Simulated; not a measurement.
N interstitial in CoSi (P2_13). Computed with PBE, PAW (plane waves to 420 eV).

Input:

Input:
```yaml
crystal:
  lattice:
    - [8.86081962, 0.0, 0.0]
    - [0.0, 8.86081962, 0.0]
    - [0.0, 0.0, 8.86081962]
  atoms:
    - { symbol: Co, position: [0.0725055, 0.0725055, 0.0725055] }
    - { symbol: Co, position: [0.1774945, 0.4274945, 0.3225055] }
    - { symbol: Co, position: [0.3225055, 0.1774945, 0.4274945] }
    - { symbol: Co, position: [0.4274945, 0.3225055, 0.1774945] }
    - { symbol: Si, position: [0.07841075, 0.17158925, 0.32841075] }
    - { symbol: Si, position: [0.17158925, 0.32841075, 0.07841075] }
    - { symbol: Si, position: [0.32841075, 0.07841075, 0.17158925] }
    - { symbol: Si, position: [0.42158925, 0.42158925, 0.42158925] }
    - { symbol: Co, position: [0.0725055, 0.0725055, 0.5725055] }
    - { symbol: Co, position: [0.1774945, 0.4274945, 0.8225055] }
    - { symbol: Co, position: [0.3225055, 0.1774945, 0.9274945] }
    - { symbol: Co, position: [0.4274945, 0.3225055, 0.6774945] }
    - { symbol: Si, position: [0.07841075, 0.17158925, 0.82841075] }
    - { symbol: Si, position: [0.17158925, 0.32841075, 0.57841075] }
    - { symbol: Si, position: [0.32841075, 0.07841075, 0.67158925] }
    - { symbol: Si, position: [0.42158925, 0.42158925, 0.92158925] }
    - { symbol: Co, position: [0.0725055, 0.5725055, 0.0725055] }
    - { symbol: Co, position: [0.1774945, 0.9274945, 0.3225055] }
    - { symbol: Co, position: [0.3225055, 0.6774945, 0.4274945] }
    - { symbol: Co, position: [0.4274945, 0.8225055, 0.1774945] }
    - { symbol: Si, position: [0.07841075, 0.67158925, 0.32841075] }
    - { symbol: Si, position: [0.17158925, 0.82841075, 0.07841075] }
    - { symbol: Si, position: [0.32841075, 0.57841075, 0.17158925] }
    - { symbol: Si, position: [0.42158925, 0.92158925, 0.42158925] }
    - { symbol: Co, position: [0.0725055, 0.5725055, 0.5725055] }
    - { symbol: Co, position: [0.1774945, 0.9274945, 0.8225055] }
    - { symbol: Co, position: [0.3225055, 0.6774945, 0.9274945] }
    - { symbol: Co, position: [0.4274945, 0.8225055, 0.6774945] }
    - { symbol: Si, position: [0.07841075, 0.67158925, 0.82841075] }
    - { symbol: Si, position: [0.17158925, 0.82841075, 0.57841075] }
    - { symbol: Si, position: [0.32841075, 0.57841075, 0.67158925] }
    - { symbol: Si, position: [0.42158925, 0.92158925, 0.92158925] }
    - { symbol: Co, position: [0.5725055, 0.0725055, 0.0725055] }
    - { symbol: Co, position: [0.6774945, 0.4274945, 0.3225055] }
    - { symbol: Co, position: [0.8225055, 0.1774945, 0.4274945] }
    - { symbol: Co, position: [0.9274945, 0.3225055, 0.1774945] }
    - { symbol: Si, position: [0.57841075, 0.17158925, 0.32841075] }
    - { symbol: Si, position: [0.67158925, 0.32841075, 0.07841075] }
    - { symbol: Si, position: [0.82841075, 0.07841075, 0.17158925] }
    - { symbol: Si, position: [0.92158925, 0.42158925, 0.42158925] }
    - { symbol: Co, position: [0.5725055, 0.0725055, 0.5725055] }
    - { symbol: Co, position: [0.6774945, 0.4274945, 0.8225055] }
    - { symbol: Co, position: [0.8225055, 0.1774945, 0.9274945] }
    - { symbol: Co, position: [0.9274945, 0.3225055, 0.6774945] }
    - { symbol: Si, position: [0.57841075, 0.17158925, 0.82841075] }
    - { symbol: Si, position: [0.67158925, 0.32841075, 0.57841075] }
    - { symbol: Si, position: [0.82841075, 0.07841075, 0.67158925] }
    - { symbol: Si, position: [0.92158925, 0.42158925, 0.92158925] }
    - { symbol: Co, position: [0.5725055, 0.5725055, 0.0725055] }
    - { symbol: Co, position: [0.6774945, 0.9274945, 0.3225055] }
    - { symbol: Co, position: [0.8225055, 0.6774945, 0.4274945] }
    - { symbol: Co, position: [0.9274945, 0.8225055, 0.1774945] }
    - { symbol: Si, position: [0.57841075, 0.67158925, 0.32841075] }
    - { symbol: Si, position: [0.67158925, 0.82841075, 0.07841075] }
    - { symbol: Si, position: [0.82841075, 0.57841075, 0.17158925] }
    - { symbol: Si, position: [0.92158925, 0.92158925, 0.42158925] }
    - { symbol: Co, position: [0.5725055, 0.5725055, 0.5725055] }
    - { symbol: Co, position: [0.6774945, 0.9274945, 0.8225055] }
    - { symbol: Co, position: [0.8225055, 0.6774945, 0.9274945] }
    - { symbol: Co, position: [0.9274945, 0.8225055, 0.6774945] }
    - { symbol: Si, position: [0.57841075, 0.67158925, 0.82841075] }
    - { symbol: Si, position: [0.67158925, 0.82841075, 0.57841075] }
    - { symbol: Si, position: [0.82841075, 0.57841075, 0.67158925] }
    - { symbol: Si, position: [0.92158925, 0.92158925, 0.92158925] }
    - { symbol: N, position: [0.24545, 0.24545, 0.24545] }
  host:
    repeats: [2, 2, 2]
    atoms:
      - { symbol: Co, position: [0.145011, 0.145011, 0.145011] }
      - { symbol: Co, position: [0.354989, 0.854989, 0.645011] }
      - { symbol: Co, position: [0.645011, 0.354989, 0.854989] }
      - { symbol: Co, position: [0.854989, 0.645011, 0.354989] }
      - { symbol: Si, position: [0.1568215, 0.3431785, 0.6568215] }
      - { symbol: Si, position: [0.3431785, 0.6568215, 0.1568215] }
      - { symbol: Si, position: [0.6568215, 0.1568215, 0.3431785] }
      - { symbol: Si, position: [0.8431785, 0.8431785, 0.8431785] }
basis:
  ecutwfc: 420
  ecutrho_ratio: 4
  xc_grid: 2
kpoints:
  mp_grid: { grid: [4, 4, 4], shift: [0.5, 0.5, 0.5] }
hamiltonian:
  xc: pbe
  dispersion: none
  pseudopotentials: { kind: paw }
scf:
  n_extra_bands: 77
  occupations: { method: fermi_dirac, width: 0.05 }
relax:
  f_tol: 0.02
  max_steps: 90
checkpoint:
  write: qp0m0.run
  write_every: 1000
output:
  forces: true
```

Log, shortened and rounded:

```
Relaxation: its limit of steps is 90 (relax.max_steps)
WARN dft: RAYON_NUM_THREADS=4 ignored (pool sized by the plan → 4); use --threads N
Pseudopotentials: kind: paw
Pseudopotential: Co, paw, valence charge 17
Pseudopotential: Si, paw, valence charge 4
Pseudopotential: N, paw, valence charge 5
Functional definition: PBE
Crystal: 65 atoms, lattice volume = 695.699 Å³
Basis set: ecut = 420 eV, 13613 PW (Γ), exchange–correlation on 120×120×120 points (8 copies of the dense FFT grid, shifted against one another)
Bands: 416, of which v1, the nominal top of the filled ones, is band 339 counted from 1 (338 counted from 0)
Symmetry: 3 space group operations
Space group: R3 (ITA 146), of the structure as read, at distance tolerance 8.9e-5 Å
k-points: 12 of 64 (time reversal used)
Initial density: superposition of atomic densities (neutral atoms: chi_scale 0, normalization atom), corrected by the library's trained network
Initial wavefunctions: pseudopotential atomic-orbital guess
Eigensolver: davidson
Functional: x = pbe(κ = 0.804, μ = 0.219515), c = pbe(β = 0.066725)
SCF iter   1: F=—  HF=-184800.809320 eV  |F-HF|=—  |Δ(HF+E_count)|=         —  Δρ=1.11e-2  dr2=6.14e-1  ethr=1.77e-3  ⟨swp⟩=6.0  Hψ=19421  notcnv=0  defer=101
all-band conjugate gradients solve this SCF's bands
preconditioner: auto → Kerker (q_TF=auto, 2.716 Å⁻¹)
SCF iter   2: F=—  HF=-184800.753600 eV  |F-HF|=—  |Δ(HF+E_count)|=   5.57e-2  Δρ=4.59e-3  dr2=1.36e-1  ethr=9.08e-5  ⟨swp⟩=1.7  Hψ=5771  notcnv=0  defer=529
SCF iter   3: F=—  HF=-184800.744042 eV  |F-HF|=—  |Δ(HF+E_count)|=   9.56e-3  Δρ=9.22e-4  dr2=1.40e-2  ethr=2.01e-5  ⟨swp⟩=1.2  Hψ=4328  notcnv=0  defer=529
SCF iter   4: F=—  HF=-184800.743556 eV  |F-HF|=—  |Δ(HF+E_count)|=   4.87e-4  Δρ=3.37e-4  dr2=1.48e-3  ethr=2.06e-6  ⟨swp⟩=2.6  Hψ=6880  notcnv=0  defer=529
SCF iter   5: F=—  HF=-184800.744712 eV  |F-HF|=—  |Δ(HF+E_count)|=   1.16e-3  Δρ=1.79e-4  dr2=3.15e-4  ethr=2.19e-7  ⟨swp⟩=2.0  Hψ=6154  notcnv=0  defer=529
SCF iter   6: F=—  HF=-184800.744674 eV  |F-HF|=—  |Δ(HF+E_count)|=   3.82e-5  Δρ=8.61e-5  dr2=8.00e-5  ethr=4.65e-8  ⟨swp⟩=2.0  Hψ=6160  notcnv=0  defer=529
SCF iter   7: F=—  HF=-184800.744671 eV  |F-HF|=—  |Δ(HF+E_count)|=   2.79e-6  Δρ=2.47e-5  dr2=1.05e-5  ethr=1.18e-8  ⟨swp⟩=1.0  Hψ=4326  notcnv=0  defer=529
SCF iter   8: F=-184800.744670 eV  HF=-184800.744670 eV  |F-HF|=7.15e-7  |Δ(HF+E_count)|=   9.64e-7  Δρ=7.54e-6  dr2=7.24e-7  ethr=1.48e-9  ⟨swp⟩=3.0  Hψ=13180  notcnv=0
SCF 1 converged in 8 iterations: F = -184800.744670 eV  dr2 = 7.24e-7
relax step   1: F+E_penalty+E_count = -184800.74466970 eV  Δ(F+E_penalty+E_count) = +0.000e0 eV  max|allowed force component| = 2.295e0 eV/Å  Δτ_max = 0.0000 Å  (8 SCF iters, dr2 threshold 1.00e-5 eV, accepted)
relax step   2: F+E_penalty+E_count = -184801.31750305 eV  Δ(F+E_penalty+E_count) = -5.728e-1 eV  max|allowed force component| = 1.477e0 eV/Å  Δτ_max = 0.0421 Å  (6 SCF iters, dr2 threshold 1.00e-4 eV, accepted)
relax step   3: F+E_penalty+E_count = -184801.73683243 eV  Δ(F+E_penalty+E_count) = -4.193e-1 eV  max|allowed force component| = 2.491e-1 eV/Å  Δτ_max = 0.0761 Å  (6 SCF iters, dr2 threshold 1.00e-4 eV, accepted)
relax step   4: F+E_penalty+E_count = -184801.75266899 eV  Δ(F+E_penalty+E_count) = -1.584e-2 eV  max|allowed force component| = 3.536e-2 eV/Å  Δτ_max = 0.0283 Å  (6 SCF iters, dr2 threshold 3.88e-6 eV, accepted)
relax step   5: F+E_penalty+E_count = -184801.75352013 eV  Δ(F+E_penalty+E_count) = -8.511e-4 eV  max|allowed force component| = 2.639e-2 eV/Å  Δτ_max = 0.0033 Å  (6 SCF iters, accepted)
relax step   6: F+E_penalty+E_count = -184801.75383189 eV  Δ(F+E_penalty+E_count) = -3.118e-4 eV  max|allowed force component| = 8.070e-3 eV/Å  Δτ_max = 0.0053 Å  (7 SCF iters, accepted)
the relaxation is at rest under the 3 symmetry operations that the run kept from its start: a minimum is not shown …
SCF converged after 7 iterations
Free energy (F): -184801.753832 eV
Harris-Foulkes:  -184801.753832 eV  (|F-HF|=1.35e-8)
Internal energy: -184801.605282 eV  (E = F + TS)
E sigma→0 (E₀):  -184801.679557 eV
Entropy (-TS):   -0.148550 eV (-2.285 meV/atom)
Fermi energy:    17.006418 eV
--- Per-component energies (eV) ---
  E_band       = -7444.157288
  E_kinetic    = 16237.882947
  E_local      = -113578.520337  (includes V_loc(G=0)·N_el)
  E_nonlocal   = 15424.659083
  E_hartree    = 49308.367625
  E_xc         = -7022.876409
  E_vxc        = -8288.377078  (∫ρ·V_xc dr)
  E_paw        = -65082.770996  (= ΣΔE_a)
  E_vpaw       = -15856.513518  (= ΣTr[D̂ρ^β])
  E_aug_tail   = 0.002962  (compensation charges beyond the density's cutoff)
  E_ewald      = -80088.350157
  E_smearing   = -0.148550  (= −TS)
  E_closure    = 0.000000  (closes the sum)
  Σ components = -184801.753832   (vs F -184801.753832, Δ=0.00e0)
  [band-id]    e_kinetic+e_local+e_nonlocal+2·e_hartree+e_vxc+e_vpaw+e_augmentation_tail = -7444.130690   (vs E_band -7444.157288, Δ=2.66e-2)
--- Forces (eV/Å), atoms counted from 1 ---
  atom   1  Co     0.00597557     0.00597557     0.00597557
  atom   2  Co     0.00058234     0.00806976    -0.00458618
  atom   3  Co    -0.00458618     0.00058234     0.00806976
  atom   4  Co     0.00806976    -0.00458618     0.00058234
  atom   5  Si     0.00300515    -0.00110001    -0.00794312
  atom   6  Si    -0.00110001    -0.00794312     0.00300515
  atom   7  Si    -0.00794312     0.00300515    -0.00110001
  atom   8  Si     0.00391925     0.00391925     0.00391925
  atom   9  Co     0.00345997     0.00189221    -0.00036098
  atom  10  Co    -0.00297743    -0.00036271     0.00003439
  atom  11  Co    -0.00120216     0.00147614     0.00186669
  atom  12  Co    -0.00112809    -0.00053362     0.00066937
  atom  13  Si    -0.00134940     0.00116566    -0.00275168
  atom  14  Si     0.00133760    -0.00334582     0.00639805
  atom  15  Si    -0.00029215     0.00054086     0.00091417
  atom  16  Si     0.00062759     0.00093567    -0.00302165
  atom  17  Co     0.00189221    -0.00036098     0.00345997
  atom  18  Co     0.00147614     0.00186669    -0.00120216
  atom  19  Co    -0.00053362     0.00066937    -0.00112809
  atom  20  Co    -0.00036271     0.00003439    -0.00297743
  atom  21  Si     0.00054086     0.00091417    -0.00029215
  atom  22  Si     0.00116566    -0.00275168    -0.00134940
  atom  23  Si    -0.00334582     0.00639805     0.00133760
  atom  24  Si     0.00093567    -0.00302165     0.00062759
  atom  25  Co     0.00033754    -0.00450867    -0.00012069
  atom  26  Co    -0.00107858    -0.00220865    -0.00017272
  atom  27  Co     0.00138122     0.00015679     0.00299489
  atom  28  Co    -0.00013441     0.00028606     0.00060943
  atom  29  Si    -0.00067998     0.00089112     0.00010025
  atom  30  Si    -0.00048467    -0.00055138     0.00095075
  atom  31  Si     0.00081777     0.00079249    -0.00074153
  atom  32  Si     0.00010821    -0.00019397    -0.00084334
  atom  33  Co    -0.00036098     0.00345997     0.00189221
  atom  34  Co     0.00066937    -0.00112809    -0.00053362
  atom  35  Co     0.00003439    -0.00297743    -0.00036271
  atom  36  Co     0.00186669    -0.00120216     0.00147614
  atom  37  Si     0.00639805     0.00133760    -0.00334582
  atom  38  Si     0.00091417    -0.00029215     0.00054086
  atom  39  Si    -0.00275168    -0.00134940     0.00116566
  atom  40  Si    -0.00302165     0.00062759     0.00093567
  atom  41  Co    -0.00012069     0.00033754    -0.00450867
  atom  42  Co     0.00060943    -0.00013441     0.00028606
  atom  43  Co    -0.00017272    -0.00107858    -0.00220865
  atom  44  Co     0.00299489     0.00138122     0.00015679
  atom  45  Si     0.00095075    -0.00048467    -0.00055138
  atom  46  Si    -0.00074153     0.00081777     0.00079249
  atom  47  Si     0.00010025    -0.00067998     0.00089112
  atom  48  Si    -0.00084334     0.00010821    -0.00019397
  atom  49  Co    -0.00450867    -0.00012069     0.00033754
  atom  50  Co     0.00015679     0.00299489     0.00138122
  atom  51  Co     0.00028606     0.00060943    -0.00013441
  atom  52  Co    -0.00220865    -0.00017272    -0.00107858
  atom  53  Si     0.00079249    -0.00074153     0.00081777
  atom  54  Si     0.00089112     0.00010025    -0.00067998
  atom  55  Si    -0.00055138     0.00095075    -0.00048467
  atom  56  Si    -0.00019397    -0.00084334     0.00010821
  atom  57  Co    -0.00184477    -0.00184477    -0.00184477
  atom  58  Co    -0.00061004    -0.00085594     0.00074900
  atom  59  Co     0.00074900    -0.00061004    -0.00085594
  atom  60  Co    -0.00085594     0.00074900    -0.00061004
  atom  61  Si     0.00050641    -0.00029499    -0.00059645
  atom  62  Si    -0.00029499    -0.00059645     0.00050641
  atom  63  Si    -0.00059645     0.00050641    -0.00029499
  atom  64  Si    -0.00171521    -0.00171521    -0.00171521
  atom  65  N     -0.00497594    -0.00497594    -0.00497594
  max |Σ_I F_I| component: 1.46e-5 eV/Å
--- Band table ---
  band table: none
--- Relaxed structure (6 steps of the walk, 6 accepted, 0 SCFs on fresh bases) ---
  F+E_penalty+E_count = -184801.75383189 eV   max|allowed force component| = 8.070e-3 eV/Å
  atoms:
    - { symbol: Co, position: [0.065970, 0.065970, 0.065970] }
    - { symbol: Co, position: [0.178220, 0.435750, 0.332889] }
    - { symbol: Co, position: [0.332889, 0.178220, 0.435750] }
    - { symbol: Co, position: [0.435750, 0.332889, 0.178220] }
    - { symbol: Si, position: [0.068627, 0.159664, 0.324559] }
    - { symbol: Si, position: [0.159664, 0.324559, 0.068627] }
    - { symbol: Si, position: [0.324559, 0.068627, 0.159664] }
    - { symbol: Si, position: [0.428408, 0.428408, 0.428408] }
    - { symbol: Co, position: [0.073874, 0.074415, 0.569111] }
    - { symbol: Co, position: [0.177626, 0.426869, 0.822737] }
    - { symbol: Co, position: [0.322588, 0.177678, 0.923641] }
    - { symbol: Co, position: [0.428500, 0.324177, 0.678697] }
    - { symbol: Si, position: [0.077207, 0.169211, 0.824633] }
    - { symbol: Si, position: [0.171794, 0.328983, 0.582104] }
    - { symbol: Si, position: [0.329438, 0.076845, 0.673896] }
    - { symbol: Si, position: [0.421762, 0.423247, 0.921702] }
    - { symbol: Co, position: [0.074415, 0.569111, 0.073874] }
    - { symbol: Co, position: [0.177678, 0.923641, 0.322588] }
    - { symbol: Co, position: [0.324177, 0.678697, 0.428500] }
    - { symbol: Co, position: [0.426869, 0.822737, 0.177626] }
    - { symbol: Si, position: [0.076845, 0.673896, 0.329438] }
    - { symbol: Si, position: [0.169211, 0.824633, 0.077207] }
    - { symbol: Si, position: [0.328983, 0.582104, 0.171794] }
    - { symbol: Si, position: [0.423247, 0.921702, 0.421762] }
    - { symbol: Co, position: [0.072631, 0.573811, 0.573674] }
    - { symbol: Co, position: [0.177295, 0.925817, 0.821717] }
    - { symbol: Co, position: [0.322850, 0.677577, 0.926751] }
    - { symbol: Co, position: [0.428174, 0.822905, 0.677094] }
    - { symbol: Si, position: [0.078161, 0.671002, 0.828212] }
    - { symbol: Si, position: [0.172203, 0.828773, 0.578544] }
    - { symbol: Si, position: [0.328925, 0.579743, 0.672749] }
    - { symbol: Si, position: [0.423028, 0.920223, 0.919262] }
    - { symbol: Co, position: [0.569111, 0.073874, 0.074415] }
    - { symbol: Co, position: [0.678697, 0.428500, 0.324177] }
    - { symbol: Co, position: [0.822737, 0.177626, 0.426869] }
    - { symbol: Co, position: [0.923641, 0.322588, 0.177678] }
    - { symbol: Si, position: [0.582104, 0.171794, 0.328983] }
    - { symbol: Si, position: [0.673896, 0.329438, 0.076845] }
    - { symbol: Si, position: [0.824633, 0.077207, 0.169211] }
    - { symbol: Si, position: [0.921702, 0.421762, 0.423247] }
    - { symbol: Co, position: [0.573674, 0.072631, 0.573811] }
    - { symbol: Co, position: [0.677094, 0.428174, 0.822905] }
    - { symbol: Co, position: [0.821717, 0.177295, 0.925817] }
    - { symbol: Co, position: [0.926751, 0.322850, 0.677577] }
    - { symbol: Si, position: [0.578544, 0.172203, 0.828773] }
    - { symbol: Si, position: [0.672749, 0.328925, 0.579743] }
    - { symbol: Si, position: [0.828212, 0.078161, 0.671002] }
    - { symbol: Si, position: [0.919262, 0.423028, 0.920223] }
    - { symbol: Co, position: [0.573811, 0.573674, 0.072631] }
    - { symbol: Co, position: [0.677577, 0.926751, 0.322850] }
    - { symbol: Co, position: [0.822905, 0.677094, 0.428174] }
    - { symbol: Co, position: [0.925817, 0.821717, 0.177295] }
    - { symbol: Si, position: [0.579743, 0.672749, 0.328925] }
    - { symbol: Si, position: [0.671002, 0.828212, 0.078161] }
    - { symbol: Si, position: [0.828773, 0.578544, 0.172203] }
    - { symbol: Si, position: [0.920223, 0.919262, 0.423028] }
    - { symbol: Co, position: [0.575933, 0.575933, 0.575933] }
    - { symbol: Co, position: [0.676409, 0.927537, 0.823318] }
    - { symbol: Co, position: [0.823318, 0.676409, 0.927537] }
    - { symbol: Co, position: [0.927537, 0.823318, 0.676409] }
    - { symbol: Si, position: [0.578856, 0.672271, 0.829110] }
    - { symbol: Si, position: [0.672271, 0.829110, 0.578856] }
    - { symbol: Si, position: [0.829110, 0.578856, 0.672271] }
    - { symbol: Si, position: [0.919356, 0.919356, 0.919356] }
    - { symbol: N, position: [0.246713, 0.246713, 0.246713] }
```
